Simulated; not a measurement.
The starting structures come from a database of crystals and need not be the phases stable at ambient conditions.

 Where the default PAW files enter, the runs use the earlier of the program's two default sets.

**Evanescent states of WO$_{3}$ (P6/mmm, not sure to be the ambient phase, 12 atoms a cell, 15.1 Å³ an atom) along the normal of (111)**

Calculation: PBEsol (plane waves, PAW).

The gap is the functional's own. No spin-orbit coupling. Mid-gap values are interpolated on the energy grid.

Energies count from the valence-band top; κ is the least over a 4×4 mesh across the current.

```tsv
E (eV)	κ (1/Å)	where
0.03	0.097	off Γ
0.07	0.131	Γ
0.12	0.128	Γ
0.17	0.124	Γ
0.23	0.120	Γ
0.28	0.115	Γ
0.33	0.109	Γ
0.38	0.102	Γ
0.42	0.093	Γ
0.47	0.082	Γ
0.53	0.068	Γ
0.57	0.047	Γ
```

**Question.** How thick must the barrier be to attenuate the transmission by 10^6 when the electrodes' Fermi level lies at 0.23 eV, and what attenuation does that film give at 0.28 eV?

**Answer.** d = 6 ln 10 / (2 × 0.120) = 57.6 Å. At 0.28 eV it gives 6 × 0.115/0.120 = 5.8 decades.
